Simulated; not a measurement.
**K: uniaxial strain ε_zz = +0.50 %**

The reference is K in the bcc (W type) structure (space group Im-3m, No. 229; a = 5.215 Å; relaxed with 0.05 eV smearing on a 13×13×13 mesh, and left unchanged by a second relaxation at the settings below). Axes: x, y, z lie along the cube axes.

The change: uniaxial strain ε_zz = +0.50 %, all other strain components held at zero, atoms relaxed at fixed cell.

The values are results of PBEsol, no SOC, not measurements. Γ-centred 18×18×18 mesh, Fermi–Dirac width 0.1 eV.

- Volume per atom = 71.25 Å³ (base 70.90 Å³)
- Space group = I4/mmm (No. 139) (base Im-3m (No. 229))
- Energy relative to the base (free energy F) = 0.0 meV/atom
- Pressure (mean of the normal stresses, compression positive) = −0.009 GPa (base 0.010 GPa, from the change of mesh and smearing since the cell was relaxed)
- Band gap = zero (base zero)
- Stress (xx, yy, zz, yz, xz, xy; compression positive) = (−0.008, −0.008, −0.011, 0.000, 0.000, 0.000) GPa (base 0.010 GPa along each axis, so the strain's own effect is the difference from that)

Cost of the whole job for the changed cell (relaxation, final SCF and bands): around 19 core-seconds (rough).

Whether these cells are dynamically stable was not tested.
